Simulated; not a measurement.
PbTiO3: carrier doping

Start from PbTiO3 (space group P4mm, No. 99).

```
PbTiO3
1.0
    3.83905     0.00000     0.00000
    0.00000     3.83905     0.00000
    0.00000     0.00000     4.78148
Ti Pb O
1 1 3
Direct
  0.50000   0.50000   0.48107
  0.00000   0.00000   0.04008
  0.50000   0.50000   0.84497
  0.50000   0.00000   0.36994
  0.00000   0.50000   0.36994
```

Carriers are added at fixed cell with a uniform background; the Fermi–Dirac width is that of 300 K.

The values are results of PBE (PAW; 420 eV plane waves; spin-orbit coupling left out), not measurements.

Notes on the quantities. Fermi level from band edge: Fermi level relative to the doped band's edge (positive inside the band; to 0.05 eV).

| variant | Fermi level from band edge | gap between the host's bands | gap character | largest internal atomic displacement |
|---|---|---|---|---|
| undoped | – | 1.97 eV | indirect, X → Z | – |
| electrons 3.0×10^21 cm⁻³ | +0.35 eV | 2.25 eV | indirect, X → Z | 0.014 Å |
| electrons 7.0×10^21 cm⁻³ | +0.55 eV | 2.47 eV | indirect, X → Z | 0.033 Å |
| electrons 1.0×10^22 cm⁻³ | +0.80 eV | 2.41 eV | indirect, X → Z | 0.049 Å |
| electrons 2.0×10^22 cm⁻³ | +1.10 eV | 2.08 eV | indirect, M → X | 0.190 Å |
| holes 3.0×10^21 cm⁻³ | +0.50 eV | 1.97 eV | indirect, X → Z | – |
| holes 7.0×10^21 cm⁻³ | +0.70 eV | 1.97 eV | indirect, X → Z | 0.016 Å |
| holes 1.0×10^22 cm⁻³ | (withheld) | 1.92 eV | indirect, X → Z | 0.025 Å |
| holes 2.0×10^22 cm⁻³ | (withheld) | 1.70 eV | indirect, X → Z | 0.104 Å |

What belongs in the blanks?


- holes 1.0×10^22 cm⁻³, Fermi level from band edge: +0.85 eV
- holes 2.0×10^22 cm⁻³, Fermi level from band edge: +1.15 eV

Charged cell with a jellium background: band edges are those of the host's band count, energies are not comparable with the neutral cell, and many-body gap narrowing is missing. With Pb present, leaving out spin-orbit coupling can change the band edges. Whether these cells are dynamically stable was not tested. All final runs are without spin polarisation.
